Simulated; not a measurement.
AlN (zinc blende; a metastable form), cell Al32N32, started from the crystal, held near 7 GPa [in the run: it stayed crystalline; mean temperature 297 K (target 300 K)]; MD at a mean temperature of 297 K and a mean pressure of 7.2 GPa, 1.3 ps sampled (in preparation the cell's shape was held), k-points: Γ only, no spin polarisation or spin-orbit coupling.

Prepared at the same level. Nuclei are classical, so zero-point motion is missing. On the run's last frame a denser k-mesh moved the forces by 0.011 eV/Å rms, the static pressure by 0.11 GPa and the free energy by -13 meV/atom, which is about how far such values are converged. Warnings of the run: stress scf threshold loose, symmetry auto disabled.

### Question
Predict the first peak of g(Al-N); coordination of Al (bonds up to Al-N 2.58 Å) from r2SCAN.

### Answer

The first peak of g(Al-N) comes out as 1.87 Å, height 16.3 and the coordination of Al (bonds up to Al-N 2.58 Å) is 4.00 (4-fold 100 %).
